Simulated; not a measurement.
# ceria (1 1 1) on zinc-blende GaP (1 1 1) (film strained to the substrate, faces as cut)

A periodic stack without vacuum, ceria (1 1 1) on zinc-blende GaP (1 1 1) (film strained to the substrate, faces as cut): substrate slab Ga5P5, film Ce4O8, surface cells [[0, 1], [-1, 0]] and [[0, -1], [1, 0]], film strained by +0.8 and +0.8 %, faces P/Ga and O/O as cut (like faces can put a slab off its formula).

The start was prepared with a machine-learned potential, and the result is one local minimum, with the in-plane cell held and forces under 0.04 eV/Å; the film can end far from its bulk form.

Method: PBE (plane waves to 420 eV, PAW). Spin–orbit coupling is left out; PBE gaps are too small against experiment; cerium has no Hubbard term. Its k-point mesh 7×7×1, Fermi–Dirac width 0.05 eV.

interface area: 13.1 Å²
period: 29.46 Å
gaps between the outermost planes at the two interfaces: 1.81 and 1.42 Å
Ce–Ga contacts across the interfaces within 1.22 times the sum of covalent radii: 3, mean 3.68 Å
Ce–P contacts across the interfaces within 1.22 times the sum of covalent radii: 3, mean 3.43 Å
Ga–O contacts across the interfaces within 1.22 times the sum of covalent radii: 1, mean 2.02 Å
O–P contacts across the interfaces within 1.22 times the sum of covalent radii: 1, mean 1.66 Å
two interfaces: unlike, so that offsets are their mean
spin-polarised check at this geometry: keeps a moment, energy -0.01 eV
slope of the mean potential energy in the substrate: +1.2 MV/cm × e

```
CELL_PARAMETERS angstrom
      3.89423     0.00010    -0.00163
     -1.94712     3.37235     0.04050
      1.77206     0.63622    29.46382
ATOMIC_POSITIONS crystal
  Ga 0.65852 0.26731 0.10407
  Ga 0.93681 0.89314 0.21271
  Ga 0.20471 0.52671 0.32069
  Ga 0.47983 0.17433 0.42859
  Ga 0.58803 0.47988 0.53342
  P  0.86057 0.13703 0.03124
  P  0.97978 0.92176 0.13162
  P  0.25425 0.55178 0.23956
  P  0.52200 0.18527 0.34752
  P  0.79675 0.83392 0.45739
  Ce 0.32176 0.03297 0.62916
  Ce 0.92599 0.33649 0.73456
  Ce 0.52889 0.63899 0.84037
  Ce 0.13284 0.94063 0.94635
  O  0.68319 0.72403 0.59496
  O  0.97556 0.36121 0.65271
  O  0.27626 0.01130 0.70628
  O  0.57667 0.66200 0.76105
  O  0.87770 0.31292 0.81494
  O  0.17809 0.96337 0.86992
  O  0.47719 0.61527 0.92470
  O  0.76080 0.27892 0.98315
```
